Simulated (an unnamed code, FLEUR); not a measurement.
A FLEUR input for a self-consistent single point of TaOs3 (Pm-3m, 4 atoms in the cell) (DFT, PBEsol, all-electron FLAPW (FLEUR), scalar-relativistic valence):

Input of the input generator:

```
TaOs3
&input film=f /
1.0000000000 0.0000000000 0.0000000000
0.0000000000 1.0000000000 0.0000000000
0.0000000000 0.0000000000 1.0000000000
7.2502574203
1.0 1.0 1.0

4
73 0.0000000000 0.0000000000 0.0000000000
76 0.0000000000 0.5000000000 0.5000000000
76 0.5000000000 0.0000000000 0.5000000000
76 0.5000000000 0.5000000000 0.0000000000

&comp jspins=1 /
&exco xctyp='PBEs' /
&kpt div1=7 div2=7 div3=7 /
&end /
```

```xml
<?xml version="1.0" encoding="UTF-8" standalone="no"?>
<fleurInput fleurInputVersion="0.39">
   <comment>
      TaOs3                                                                                               
   </comment>
   <calculationSetup>
      <cutoffs Kmax="4.1" Gmax="16.4" GmaxXC="16.4" numbands="0"/>
      <scfLoop itmax="100" minDistance="0.00001" maxIterBroyd="15" imix="Anderson" alpha="0.05" precondParam="0.0" spinf="2.0"/>
      <coreElectrons ctail="T" frcor="F" kcrel="0" coretail_lmax="0"/>
      <xcFunctional name="PBEs" relativisticCorrections="F"/>
      <magnetism jspins="1"/>
      <soc l_soc="F" theta="0.0" phi="0.0" spav="F"/>
      <expertModes spex="0" secvar="F"/>
      <geometryOptimization l_f="T" forcealpha="1.0" forcemix="BFGS" epsdisp="0.00001" epsforce="0.00001"/>
      <ldaU l_linMix="F" mixParam="0.05" spinf="1.0"/>
   </calculationSetup>
   <cell>
      <bzIntegration valenceElectrons="69.0" mode="hist" fermiSmearingEnergy="0.00367493">
         <kPointListSelection listName="default-1"/>
         <!-- k-points included here -->
         <xi:include xmlns:xi="http://www.w3.org/2001/XInclude" href="kpts.xml"> </xi:include>
      </bzIntegration>
      <!-- symmetry operations included here -->
      <xi:include xmlns:xi="http://www.w3.org/2001/XInclude" href="sym.xml"> </xi:include>
      <bulkLattice scale="1.0">
         <bravaisMatrix>
            <row-1>    7.2502574202999996     0.0000000000000000     0.0000000000000000</row-1>
            <row-2>    0.0000000000000000     7.2502574202999996     0.0000000000000000</row-2>
            <row-3>    0.0000000000000000     0.0000000000000000     7.2502574202999996</row-3>
         </bravaisMatrix>
      </bulkLattice>
   </cell>
   <atomSpecies>
      <species name="Tantalum (Ta)" element="Ta" atomicNumber="73">
         <mtSphere radius="2.39" gridPoints="843" logIncrement="0.016"/>
         <atomicCutoffs lmax="10" lnonsphr="8"/>
         <electronConfig flipSpins="F">
            <coreConfig>(1s1/2) (2s1/2) (2p1/2) (2p3/2) (3s1/2) (3p1/2) (3p3/2) (4s1/2) (3d3/2) (3d5/2) (4p1/2) (4p3/2) (4d3/2) (4d5/2)</coreConfig>
            <valenceConfig>(5s1/2) (5p1/2) (5p3/2) (6s1/2) (4f5/2) (4f7/2) (5d3/2) (5d5/2)</valenceConfig>
            <stateOccupation state="(5d3/2)" spinUp="0.6" spinDown="0.6"/>
            <stateOccupation state="(5d5/2)" spinUp="0.9" spinDown="0.9"/>
         </electronConfig>
         <energyParameters s="6" p="6" d="5" f="5"/>
         <lo type="SCLO" l="0" n="5" eDeriv="0"/>
         <lo type="SCLO" l="1" n="5" eDeriv="0"/>
         <lo type="SCLO" l="3" n="4" eDeriv="0"/>
      </species>
      <species name="Osmium (Os)" element="Os" atomicNumber="76">
         <mtSphere radius="2.39" gridPoints="843" logIncrement="0.016"/>
         <atomicCutoffs lmax="10" lnonsphr="8"/>
         <electronConfig flipSpins="F">
            <coreConfig>(1s1/2) (2s1/2) (2p1/2) (2p3/2) (3s1/2) (3p1/2) (3p3/2) (4s1/2) (3d3/2) (3d5/2) (4p1/2) (4p3/2) (5s1/2) (4d3/2) (4d5/2) (4f5/2) (4f7/2)</coreConfig>
            <valenceConfig>(5p1/2) (5p3/2) (6s1/2) (5d3/2) (5d5/2)</valenceConfig>
            <stateOccupation state="(5d3/2)" spinUp="1.2" spinDown="1.2"/>
            <stateOccupation state="(5d5/2)" spinUp="1.8" spinDown="1.8"/>
         </electronConfig>
         <energyParameters s="6" p="6" d="5" f="5"/>
         <lo type="SCLO" l="1" n="5" eDeriv="0"/>
      </species>
   </atomSpecies>
   <atomGroups>
      <atomGroup species="Tantalum (Ta)">
         <relPos label="                   1">.0000000000 .0000000000 .0000000000</relPos>
         <force calculate="T" relaxXYZ="TTT"/>
      </atomGroup>
      <atomGroup species="Osmium (Os)">
         <relPos label="                   2">.0000000000 1.000/2.000 1.000/2.000</relPos>
         <relPos label="                   3">1.000/2.000 .0000000000 1.000/2.000</relPos>
         <relPos label="                   4">1.000/2.000 1.000/2.000 .0000000000</relPos>
         <force calculate="T" relaxXYZ="TTT"/>
      </atomGroup>
   </atomGroups>
   <output dos="F" band="F" slice="F">
      <checks vchk="F" cdinf="F"/>
      <bandDOS minEnergy="-.5*Htr" maxEnergy="0.5*Htr" sigma="0.015" storeEVData="T"/>
      <vacuumDOS vacdos="F" integ="F" star="F" nstars="0" locx1="0.0" locy1="0.0" locx2="0.0" locy2="0.0" nstm="0" tworkf="0.0"/>
      <unfoldingBand unfoldBand="F" supercellX="1" supercellY="1" supercellZ="1"/>
      <plotting iplot="0" polar="F">
         <plot TwoD="T" vec1="  1.0  0.0  0.0" vec2="  0.0  1.0  0.0" vec3="  0.0  0.0  1.0" zero="  0.0  0.0  0.0" file="plot"/>
      </plotting>
      <chargeDensitySlicing numkpt="0" minEigenval="0.0" maxEigenval="0.0" nnne="0" pallst="F"/>
      <specialOutput eonly="F"/>
      <magneticCircularDichroism mcd="F" energyLo="-10.0" energyUp="0.0"/>
   </output>
  <!-- We include the file relax.xml here to enable relaxations (see documentation) -->
  <xi:include xmlns:xi="http://www.w3.org/2001/XInclude" href="relax.xml"> <xi:fallback/> </xi:include>
</fleurInput>
```

Question: Write the same calculation as an input for the unnamed code.

Answer: This is the input that was run; spellings and numerical settings could be chosen otherwise.

Unnamed-code input:
```yaml
crystal:
  lattice:
    - [3.83667100, 0.00000000, 0.00000000]
    - [0.00000000, 3.83667100, 0.00000000]
    - [0.00000000, 0.00000000, 3.83667100]
  atoms:
    - { symbol: Ta, position: [0.00000000, 0.00000000, 0.00000000] }
    - { symbol: Os, position: [0.00000000, 0.50000000, 0.50000000] }
    - { symbol: Os, position: [0.50000000, 0.00000000, 0.50000000] }
    - { symbol: Os, position: [0.50000000, 0.50000000, 0.00000000] }
kpoints:
  mp_grid:
    grid: [7, 7, 7]
hamiltonian:
  xc: pbesol
  pseudopotentials:
    paw: { folder: ./paw }
    kind: paw
scf:
  occupations:
    method: fermi_dirac
    width: 0.1
output:
  forces: true
  eigenvalues: true
  stress: true
```

Basis, cutoffs, solver keys and any potentials are the target program's own. This input uses DFT, PBEsol, plane waves, PAW files made with PBE.

The starting cell comes from a database of computed structures (which also holds hypothetical and non-ambient phases and stackings), without a prior relaxation at this level. For this run, on top of that: lattice scaled by 0.98.
